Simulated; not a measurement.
Seebeck coefficient (μV/K, mean over directions) of n-type GaP (F-43m) against carrier density, PBEsol with spin-orbit coupling, rigid bands. Computed gap 1.43 eV; densities at which minority carriers matter at this gap, or further valleys turn the trend, are left out. Conductivity mass 0.35 mₑ (harmonic mean over directions), N_c = 4.0e19 cm⁻³ at 300 K.

```
electron density  300 K  500 K
----------------  -----  -----
1e16 cm⁻³          -925   -999
1e17 cm⁻³             ?   -800
1e18 cm⁻³          -528      ?
3e18 cm⁻³          -434   -508
1e19 cm⁻³             ?   -405
3e19 cm⁻³          -241   -312
1e20 cm⁻³          -150   -217
3e20 cm⁻³           -89   -145
1e21 cm⁻³           -58    -93
```

What belongs in the gaps?


- 1e17 cm⁻³, 300 K: -727
- 1e18 cm⁻³, 500 K: -602
- 1e19 cm⁻³, 300 K: -332

Rigid bands with a gap fixed in temperature, one relaxation time for all states, no polarons or phonon drag, and whether or not such doping can be reached.
